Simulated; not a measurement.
```yaml
crystal:
  lattice:
    - [3.89517, 0.00000, 0.00000]
    - [0.00000, 5.50745, 0.00000]
    - [0.00000, 0.00000, 38.92980]
  atoms:
    - { symbol: Al, position: [0.00000, 0.00012, 0.00000] }
    - { symbol: P, position: [0.50000, 0.24944, 0.00002] }
    - { symbol: Al, position: [0.50000, 0.49986, 0.04997] }
    - { symbol: P, position: [0.00000, 0.74975, 0.04998] }
    - { symbol: Al, position: [0.00000, 0.99978, 0.09999] }
    - { symbol: P, position: [0.50000, 0.24966, 0.09998] }
    - { symbol: Al, position: [0.50000, 0.49974, 0.15000] }
    - { symbol: P, position: [0.00000, 0.74967, 0.15000] }
    - { symbol: Al, position: [0.00000, 0.99978, 0.20001] }
    - { symbol: P, position: [0.50000, 0.24966, 0.20002] }
    - { symbol: Al, position: [0.50000, 0.49986, 0.25003] }
    - { symbol: P, position: [0.00000, 0.74975, 0.25002] }
    - { symbol: Al, position: [0.00000, 0.00012, 0.30000] }
    - { symbol: P, position: [0.50000, 0.24944, 0.29998] }
    - { symbol: Ga, position: [0.50000, 0.50010, 0.35006] }
    - { symbol: P, position: [0.00000, 0.75043, 0.34996] }
    - { symbol: Ga, position: [0.00000, 0.00002, 0.40004] }
    - { symbol: P, position: [0.50000, 0.24989, 0.40004] }
    - { symbol: Ga, position: [0.50000, 0.50021, 0.45002] }
    - { symbol: P, position: [0.00000, 0.75010, 0.45004] }
    - { symbol: Ga, position: [0.00000, 0.00023, 0.50002] }
    - { symbol: P, position: [0.50000, 0.25009, 0.50001] }
    - { symbol: Ga, position: [0.50000, 0.50020, 0.55001] }
    - { symbol: P, position: [0.00000, 0.75006, 0.55001] }
    - { symbol: Ga, position: [0.00000, 0.00019, 0.60001] }
    - { symbol: P, position: [0.50000, 0.25005, 0.60000] }
    - { symbol: Ga, position: [0.50000, 0.50018, 0.65000] }
    - { symbol: P, position: [0.00000, 0.75004, 0.65000] }
    - { symbol: Ga, position: [0.00000, 0.00019, 0.69999] }
    - { symbol: P, position: [0.50000, 0.25005, 0.70000] }
    - { symbol: Ga, position: [0.50000, 0.50020, 0.74999] }
    - { symbol: P, position: [0.00000, 0.75006, 0.74999] }
    - { symbol: Ga, position: [0.00000, 0.00023, 0.79998] }
    - { symbol: P, position: [0.50000, 0.25009, 0.79999] }
    - { symbol: Ga, position: [0.50000, 0.50021, 0.84998] }
    - { symbol: P, position: [0.00000, 0.75010, 0.84996] }
    - { symbol: Ga, position: [0.00000, 0.00002, 0.89996] }
    - { symbol: P, position: [0.50000, 0.24989, 0.89996] }
    - { symbol: Ga, position: [0.50000, 0.50010, 0.94994] }
    - { symbol: P, position: [0.00000, 0.75043, 0.95004] }
```

Methods: PBE (plane waves to 420 eV, PAW); HSE06 (plane waves to 420 eV, PAW). Geometries and values that name no level are of the first. Spin–orbit coupling is left out; PBE gaps are too small against experiment. Its k-point mesh 6×5×1, Fermi–Dirac width 0.01 eV. HSE06 ran on meshes of its own (5×4×5); its edges and gaps are taken over the mesh and over extra points off it, mostly where PBE has its edges.

Q: This cell holds two materials in layers. Name them, and give its gap and band alignment.

A: A (110) superlattice of 7 layers of AlP and 13 of GaP (both in the zinc blende type), in-plane lattice that of AlP; the cell holds Al7P20Ga13. Offsets are the edge of GaP less that of AlP.
The PBE gap of the superlattice over the mesh and listed points off it is 1.36 eV. The valence offset, GaP less AlP (PBE) is +0.48 eV and the conduction offset, GaP less AlP (PBE) is +0.42 eV. The alignment (PBE) is type II (staggered), the valence offset, GaP less AlP (HSE06 edges on the PBE line-up) is +0.53 eV and the conduction offset, GaP less AlP (HSE06 edges on the PBE line-up) is +0.54 eV. The alignment (HSE06 edges on the PBE line-up) is type II (staggered).
